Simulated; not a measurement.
# Gap of zincblende BAs (F-43m) by level, uniaxial stress along [111]

```
AsB
1.0
    0.00000     2.38394     2.38394
    2.38394     0.00000     2.38394
    2.38394     2.38394     0.00000
B As
1 1
Direct
  0.00000   0.00000   0.00000
  0.25000   0.25000   0.25000
```

The cells are shared (cell and atoms relaxed with PBEsol, then loaded; tension negative); 2 levels. SOC is spin-orbit coupling.

```tsv
Level	gap at -16.00 GPa (eV)	gap unloaded (eV)	gap at 9.60 GPa (eV)
PBE+SOC	0.912	1.116	0.914
r2SCAN+SOC	1.087	1.300	1.087
```

Question: Compare the spread of the gaps with that of the shifts.

Answer: Shifts from the unloaded gap: PBE+SOC -0.204 and -0.202 eV; r2SCAN+SOC -0.213 and -0.213 eV. The unloaded gaps spread over 0.184 eV and the shifts over 0.011 eV, so the levels agree better on the shift. Adding the shifts of PBE+SOC to the unloaded gap of r2SCAN+SOC gives 1.096 and 1.098 eV, against 1.087 and 1.087 eV computed.

 Gaps are resolved to about 0.01 eV; the mean electron masses of the levels agree within half at each load. Every relaxation keeps the zincblende phase, so a transition, a distortion that breaks the symmetry or fracture can't show.
